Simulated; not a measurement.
CsPbBr3: energy against volume

CsPbBr3 (cubic perovskite, Pm-3m, 38.424 Å³/atom and stress up to 0.01 GPa in the relaxed cell, cube axes along x, y and z) under an equal strain ε along all three axes. LDA in a plane-wave DFT program (PAW, default set), 420 eV, 6×6×6 Γ-centred mesh, Fermi-Dirac smearing 0.05 eV; ions are relaxed, or left where forces stay under 0.02 eV/Å, within the symmetry of each cell. Against the start cell, which lies near the measured one, the relaxed cell differs by -5.0 % in volume; the values below rest on it.

Here V stands for volume and E for E less E0.

```csv
volume (Å³/atom),E less E0 (meV/atom),pressure (GPa)
36.387,9.53,1.58
37.058,4.14,1.00
37.737,1.01,0.48
38.424,0.00,0.00
39.120,0.96,-0.44
39.824,3.78,-0.84
40.537,8.31,-1.20
41.987,?,?
```

Task: Using the third-order Birch-Murnaghan form, a cubic in V^(-2/3), estimate the missing E at V = 41.987 from the other rows, showing the fit.

Result: With u = V^(-2/3) - 0.0879, the rows have u = 0.0031687, 0.0020661, 0.0009836, -0.0000790, -0.0011238, -0.0021495, -0.0031580. Least squares gives E = 0.005 + 142.3·u + 890879·u² + 4083656·u³. Residuals (row less fit): -0.001, 0.002, -0.001, 0.001, -0.004, 0.005, -0.002; standard error 0.004 (degrees of freedom: 3). Its minimum lies at u = -0.0000799, so V0 = (0.0878201)^(-3/2) = 38.42. There d²E/du² = 1780000 and d³E/du³ = 2.450e7, so B0 = (4/9) × 38.42^(-7/3) × 1780000 × 0.160218 = 25.4 GPa (the last factor turns the table's units into GPa). At the withheld row, u = -0.0051204, so E = 0.005 + 142.3 × (-0.0051204) + 890879 × (-0.0051204)² + 4083656 × (-0.0051204)³ = 22.086 meV/atom. The calculation gives 22.09 meV/atom, which the fit meets to the printed digits. The row lies outside the fitted rows, so this is an extrapolation. The scatter of the fitted rows lies at the last printed digit.

The primitive cell can neither tilt nor turn polar against its symmetry, as such crystals can under strain. Spin-orbit coupling is left out, which can shift these values for the heavy elements here. Other structures, which can take over under pressure, weren't tried. The same form fitted to the pressure column gives B0' = 4.8. CsPbBr3 is here the ideal cubic form; the compound distorts at low or room temperature. Rows are the converged runs of the series near zero and its far end; series whose fitted rows scatter by over a few per cent of the range, as at a crossing or softening among them, aren't shown in this form.
